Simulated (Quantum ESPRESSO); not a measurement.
## Quantum ESPRESSO run on Cl (Cmce, 4 atoms in the cell): self-consistent single point

Computed with PBE, PseudoDojo standard norm-conserving (PBE) pseudopotentials (plane waves; Quantum ESPRESSO).

Input:

```fortran
&control
   calculation = 'scf',
   prefix = 'cl',
   outdir = './work',
   pseudo_dir = './',
   tprnfor = .true.,
   tstress = .true.,
/
&system
   ibrav = 0,
   nat = 4,
   ntyp = 1,
   ecutwfc = 60,
   occupations = 'smearing',
   smearing = 'gaussian',
   degauss = 0.000734986,
/
&electrons
   conv_thr = 1e-10,
   mixing_beta = 0.7,
/
ATOMIC_SPECIES
Cl    35.4500  Cl.upf
ATOMIC_POSITIONS crystal
Cl    0.87700000    0.87700000    0.89700000
Cl    0.62300000    0.62300000    0.39700000
Cl    0.37700000    0.37700000    0.60300000
Cl    0.12300000    0.12300000    0.10300000
K_POINTS automatic
7 7 3  0 0 0
CELL_PARAMETERS angstrom
   2.27830400    -3.17335200     0.00000000
   2.27830400     3.17335200     0.00000000
   0.00000000     0.00000000     8.40124600
```

The program printed (abridged):

```
     Message from routine setup:
     using ibrav=0 with symmetry is DISCOURAGED, use correct ibrav instead
     G-vector sticks info
     --------------------
     sticks:   dense  smooth     PW     G-vecs:    dense   smooth      PW
     Sum         989     989    283                51467    51467    8149

     bravais-lattice index     =            0
     lattice parameter (alat)  =       7.3822  a.u.
     unit-cell volume          =     819.7855 (a.u.)^3
     number of atoms/cell      =            4
     number of atomic types    =            1
     number of electrons       =        28.00
     number of Kohn-Sham states=           18
     kinetic-energy cutoff     =      60.0000  Ry
     charge density cutoff     =     240.0000  Ry
     scf convergence threshold =      1.0E-10
     mixing beta               =       0.7000
     number of iterations used =            8  plain     mixing
     Exchange-correlation= PBE
                           (   1   4   3   4   0   0   0)

     crystal axes: (cart. coord. in units of alat)
               a(1) = (   0.583207  -0.812324   0.000000 )
               a(2) = (   0.583207   0.812324   0.000000 )
               a(3) = (   0.000000   0.000000   2.150575 )

     reciprocal axes: (cart. coord. in units 2 pi/alat)
               b(1) = (  0.857329 -0.615518  0.000000 )
               b(2) = (  0.857329  0.615518 -0.000000 )
               b(3) = ( -0.000000  0.000000  0.464992 )

     ./Cl.upf
     Pseudo is Norm-conserving + core correction, Zval =  7.0
     Using radial grid of 1028 points,  6 beta functions with:

     atomic species   valence    mass     pseudopotential
     Cl                7.00    35.45000     Cl( 1.00)

      8 Sym. Ops., with inversion, found ( 4 have fractional translation)

   Cartesian axes

     site n.     atom                  positions (alat units)
         1        Cl     tau(   1) = (   1.0229447   0.0000000   1.9290658  )
         2        Cl     tau(   2) = (   0.7266757   0.0000000   0.8537783  )
         3        Cl     tau(   3) = (   0.4397379   0.0000000   1.2967967  )
         4        Cl     tau(   4) = (   0.1434689   0.0000000   0.2215092  )

     number of k points=    32  Gaussian smearing, width (Ry)=  0.0007
                       cart. coord. in units 2pi/alat
        k(    1) = (   0.0000000   0.0000000   0.0000000), wk =   0.0136054
        k(    2) = (   0.0000000   0.0000000   0.1549973), wk =   0.0272109
        k(    3) = (   0.1224755   0.0879312   0.0000000), wk =   0.0544218
   [... 29 lines left out ...]

     Dense  grid:    51467 G-vectors     FFT dimensions: (  40,  40,  80)

     Initial potential from superposition of free atoms

     starting charge      28.0000, renormalised to      28.0000

     Self-consistent Calculation

     iteration #  1     ecut=    60.00 Ry     beta= 0.70
     Davidson diagonalization with overlap
     ethr =  1.00E-02,  avg # of iterations =  7.0

     Threshold (ethr) on eigenvalues was too large:
     Diagonalizing with lowered threshold

     Davidson diagonalization with overlap
     ethr =  4.29E-04,  avg # of iterations =  3.1

     total energy              =    -131.16771105 Ry
     estimated scf accuracy    <       0.11268236 Ry

     iteration #  2     ecut=    60.00 Ry     beta= 0.70
     Davidson diagonalization with overlap
     ethr =  4.02E-04,  avg # of iterations =  2.0

     total energy              =    -131.17789235 Ry
     estimated scf accuracy    <       0.00502650 Ry

     iteration #  3     ecut=    60.00 Ry     beta= 0.70
     Davidson diagonalization with overlap
     ethr =  1.80E-05,  avg # of iterations =  7.2

     total energy              =    -131.17911197 Ry
     estimated scf accuracy    <       0.00075722 Ry

   [... 4 blocks of this kind left out ...]

     iteration #  8     ecut=    60.00 Ry     beta= 0.70
     Davidson diagonalization with overlap
     ethr =  1.71E-11,  avg # of iterations =  2.5

     total energy              =    -131.17929857 Ry
     estimated scf accuracy    <          1.5E-10 Ry

     iteration #  9     ecut=    60.00 Ry     beta= 0.70
     Davidson diagonalization with overlap
     ethr =  5.28E-13,  avg # of iterations =  3.5

     End of self-consistent calculation

          k = 0.0000 0.0000 0.0000 (  6447 PWs)   bands (ev):

   -16.2096 -16.0118 -12.6203 -12.1198  -5.0997  -4.3060  -2.3518  -2.3199
    -1.9658  -1.9513  -0.6298  -0.2741  -0.0942  -0.0131   2.1815   2.8046
     6.8941   7.4794

          k = 0.0000 0.0000 0.1550 (  6421 PWs)   bands (ev):

   -16.1636 -16.0650 -12.4954 -12.2457  -4.9249  -4.5369  -2.2578  -2.2539
    -1.9622  -1.9550  -0.6103  -0.4216  -0.0741  -0.0335   2.2964   2.6032
     7.1926   7.5214

   [... 30 blocks of this kind left out ...]

     the Fermi energy is     1.4986 ev

!    total energy              =    -131.17929857 Ry
     estimated scf accuracy    <          1.7E-12 Ry
     smearing contrib. (-TS)   =      -0.00000000 Ry
     internal energy E=F+TS    =    -131.17929857 Ry

     The total energy is F=E-TS. E is the sum of the following terms:
     one-electron contribution =     -31.90635499 Ry
     hartree contribution      =      25.72465908 Ry
     xc contribution           =     -35.50936231 Ry
     ewald contribution        =     -89.48824035 Ry

     convergence has been achieved in   9 iterations

     Forces acting on atoms (cartesian axes, Ry/au):

     atom    1 type  1   force =     0.01598869   -0.00000000    0.02034583
     atom    2 type  1   force =    -0.01598869    0.00000000    0.02034583
     atom    3 type  1   force =     0.01598869    0.00000000   -0.02034583
     atom    4 type  1   force =    -0.01598869   -0.00000000   -0.02034583

     Total force =     0.051753     Total SCF correction =     0.000001

          total   stress  (Ry/bohr**3)                   (kbar)     P=       -9.72
  -0.00007230   0.00000000   0.00000000          -10.64        0.00        0.00
   0.00000000   0.00006678   0.00000000            0.00        9.82        0.00
   0.00000000   0.00000000  -0.00019262            0.00        0.00      -28.34

   JOB DONE.
```

The run converged in 9 iterations.

The starting cell has typed, rounded lattice constants, without a prior relaxation at this level. Its lattice was rescaled by a random factor within 2.5 % of one.

Cost on one core of a shared machine: roughly 70 s.
